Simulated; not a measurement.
ZrO2 (Pca2₁, No. 29) was calculated with r²SCAN0 (plane waves, PAW).

Settings: plane-wave cutoff 520 eV, 4×4×4 k mesh, Fermi–Dirac smearing 0.01 eV, scalar-relativistic PAW data made under PBE.

Cell (measured lattice):

```
ZrO2
1.0
    5.26000     0.00000     0.00000
    0.00000     5.06800     0.00000
    0.00000     0.00000     5.07700
Zr O
4 8
Direct
  0.97000   0.73300   0.75000
  0.03000   0.26700   0.25000
  0.47000   0.26700   0.75000
  0.53000   0.73300   0.25000
  0.63900   0.93200   0.89400
  0.36100   0.06800   0.39400
  0.13900   0.06800   0.89400
  0.86100   0.93200   0.39400
  0.77100   0.46300   0.00000
  0.22900   0.53700   0.50000
  0.27100   0.53700   0.00000
  0.72900   0.46300   0.50000
```

**Question.** What does this level give for the band gap, smallest direct gap on the k points sampled and Γ–Γ gap?

**Answer.** 
- band gap = 6.63 eV
- smallest direct gap on the k points sampled = 6.80 eV
- Γ–Γ gap = 7.24 eV

Note: cell and atoms aren't relaxed at this level (largest force component 0.26 eV/Å, pressure -1.8 GPa).

Spin–orbit coupling is not included.

Computed values are for the static lattice.

The result took about 6 core-minutes (a rough figure).
